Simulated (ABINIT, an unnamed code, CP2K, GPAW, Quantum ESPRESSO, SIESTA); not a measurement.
**One structure in several programs: N2 (P1, 4 atoms in the cell)**

Self-consistent single point, at a second geometry (atoms moved at random). First geometry:

```xyz
4
Lattice="4.1474 0.0000 0.0000 0.0000 4.1474 0.0000 0.0000 0.0000 5.4288" Properties=species:S:1:pos:R:3 pbc="T T T"
N      3.7504     3.7504     0.0000
N      0.3970     0.3970     0.0000
N      2.4707     1.6767     2.7144
N      1.6767     2.4707     2.7144
```

Second geometry:
```xyz
4
Lattice="4.1474 0.0000 0.0000 0.0000 4.1474 0.0000 0.0000 0.0000 5.4288" Properties=species:S:1:pos:R:3 pbc="T T T"
N      3.7022     3.7487    -0.0444
N      0.3830     0.3721    -0.0064
N      2.5196     1.6811     2.7486
N      1.6898     2.4929     2.7310
```

Shared settings, as the unnamed code writes them: kpoints.mp_grid.grid = 6 6 4; scf.occupations.method = fixed. Potentials and cutoffs stand in the table.

```
code                                                                                                                                      model  ΔF from the first geometry (meV/atom)  pressure (GPa)  largest force (eV/Å)  gap on the mesh (eV)       cutoff
----------------  -----------------------------------------------------------------------------------------------------------------------------  -------------------------------------  --------------  --------------------  --------------------  -----------
CP2K                                                                 PBEsol, GPW, DZVP-MOLOPT-SR-GTH basis, GTH-PBE potentials (GTH_POTENTIALS)                                   28.8           -4.12                     –                 6.498  grid 400 Ry
unnamed                                                                                                         PBEsol, PAW files made with PBE                                   58.0           -7.38                 7.110                 6.487      default
GPAW                                                                                      PBEsol, GPAW PAW datasets PBEsol (made by gpaw-setup)                                   57.3               –                 7.077                 6.480       950 eV
SIESTA            GGA PBEsol, numerical atomic orbitals DZP, PseudoDojo PBEsol standard norm-conserving potentials (rewritten from UPF to PSML)                                   17.0           -5.78                 4.076                 6.454  grid 400 Ry
ABINIT                                                           PBEsol, norm-conserving pseudopotentials (PseudoDojo nc-sr-04 PBEsol standard)                                   53.7           -6.70                 6.769                 6.444        42 Ha
Quantum ESPRESSO                                                          PBEsol, PseudoDojo standard norm-conserving (PBESOL) pseudopotentials                                   53.7           -6.69                 6.769                 6.444        85 Ry
```

Size of the force on each atom (eV/Å): Sizes of forces hide their directions.

```tsv
code	N1	N2	N3	N4
unnamed code	4.163	4.157	7.110	7.108
GPAW	4.093	4.086	7.077	7.075
SIESTA	0.587	0.592	4.074	4.076
ABINIT	3.786	3.780	6.769	6.767
Quantum ESPRESSO	3.786	3.780	6.769	6.767
```

A dash marks a value that a program does not give, or that is left out as unsure.

Gaps are read on the mesh.

The spread over the programs that give each value: ΔF from the first geometry within 41.0 meV/atom; pressure within 3.26 GPa; largest force within 3.034 eV/Å; gap on the mesh within 0.054 eV.

CP2K and SIESTA use small atom-centred bases, whose incompleteness enters pressures, forces and empty levels differently from a plane-wave cutoff. The unnamed code's pressure is given at a fixed set of plane waves, as the other plane-wave codes print theirs; with its correction for the finite basis it is -7.16 GPa (the shift of 0.23 GPa shows how far the cutoff is from converged). The pressure of GPAW is left out: its cutoff lies under the one at which its stress was checked. In the pressure, CP2K (by 2.58) lies more than 1 GPa from the median of the plane-wave programs.

The starting cell comes from a database of computed structures (which also holds hypothetical and non-ambient phases and stackings), without a prior relaxation at this level. Its lattice was rescaled by a random factor within 2.5 % of one. For this run, on top of that: atoms moved at random.

Keys are those of the unnamed code.
